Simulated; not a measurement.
**Response to strain in AlN**

Start from AlN in the wurtzite structure (space group P6_3mc, No. 186).

```
CELL_PARAMETERS angstrom
      3.08878     0.00000     0.00000
     -1.54439     2.67496     0.00000
      0.00000     0.00000     4.94326
ATOMIC_POSITIONS crystal
  Al 0.33333 0.66667 0.00000
  Al 0.66667 0.33333 0.50000
  N  0.33333 0.66667 0.38200
  N  0.66667 0.33333 0.88200
```

Cartesian axes are those of the cell as printed.

Strains are applied to the cell and any free atomic positions relax; under biaxial strain the out-of-plane vector relaxes too.

Computed with Kohn–Sham DFT with the LDA functional, run with PAW and 420 eV plane waves, no spin-orbit coupling.

Notes on the quantities. pressure: mean of the normal stresses, compression positive.

| variant | pressure | gap character | electron mass |
|---|---|---|---|
| base | -0.01 GPa | direct at Γ | 0.31 mₑ out of plane, 0.32 mₑ in plane (at Γ) |
| biaxial strain −3.00 %, plane normal [001], relaxed out of plane | (withheld) | (withheld) | (withheld) |
| biaxial strain −2.40 %, plane normal [001], relaxed out of plane | 8.30 GPa | direct at Γ | 0.30 mₑ out of plane, 0.35 mₑ in plane (at Γ) |
| biaxial strain −1.80 %, plane normal [001], relaxed out of plane | 6.08 GPa | direct at Γ | 0.30 mₑ out of plane, 0.34 mₑ in plane (at Γ) |
| biaxial strain −1.20 %, plane normal [001], relaxed out of plane | 3.96 GPa | direct at Γ | 0.30 mₑ out of plane, 0.33 mₑ in plane (at Γ) |
| biaxial strain −0.60 %, plane normal [001], relaxed out of plane | 1.93 GPa | direct at Γ | 0.31 mₑ out of plane, 0.33 mₑ in plane (at Γ) |

Question: Fill in the withheld entries. The pressure follows the trend; the gap character and electron mass need not, since another conduction-band valley may drop below the one at Γ.

Answer: 
- biaxial strain −3.00 %, plane normal [001], relaxed out of plane, pressure: 10.62 GPa
- biaxial strain −3.00 %, plane normal [001], relaxed out of plane, gap character: indirect, Γ → K
- biaxial strain −3.00 %, plane normal [001], relaxed out of plane, electron mass: 0.39 mₑ out of plane, 0.64 mₑ in plane (at K)

Effective masses come from finite differences of ±0.01 Å⁻¹. No phonon test of stability was made.
